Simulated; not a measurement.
**Worked sum: surface energy of the Re(0001) slab, the mean of its two faces**

We look at the surface energy of the Re(0001) slab, the mean of its two faces. Reaction: 12 Re (hcp) → cell A.

A: a slab of Re (hcp, P6₃/mmc) cut along (0001), 12 atoms, hexagonal cell of 2.78 Å (6.7 Å²), symmetry P-3m1, 24.5 Å thick under 16 Å of vacuum, in-plane vectors held at the crystal's; planes from bottom to top: Re × 12; all atoms within 0.5 Å of the crystal's sites, so no reconstruction; spin state with PBE: run without spin.

Method: PAW, neutral cells at 0 K with nuclei at rest, on structures from PBE. The program runs with its default PAW set. Other levels take these structures. The lattices are those relaxed with PBE, so at other levels the solids can be strained, which adds to the spread. A dispersion term (D3(BJ), or D4 for r2SCAN) was computed beside these levels and is taken off wherever the name lacks it. The runs are scalar-relativistic, without spin-orbit coupling.

Total energies of the cells in eV, at zero smearing width. They compare only within one column; the weights balance every element.

```csv
cell,atoms,weight,r2SCAN,LDA
A: Re(0001) slab,12,+1,-130567.36442,-127288.83179
Re (hcp),2,−6,-21761.61360,-21215.23633
```

r2SCAN: (-130567.36442) − 6 × (-21761.61360) = 2.3172 eV; dividing by 2 × 6.676 Å² and converting at 16.022 J/m² per eV/Å² gives 2.78 J/m².

LDA: (-127288.83179) − 6 × (-21215.23633) = 2.5862 eV; dividing by 2 × 6.676 Å² and converting at 16.022 J/m² per eV/Å² gives 3.10 J/m².
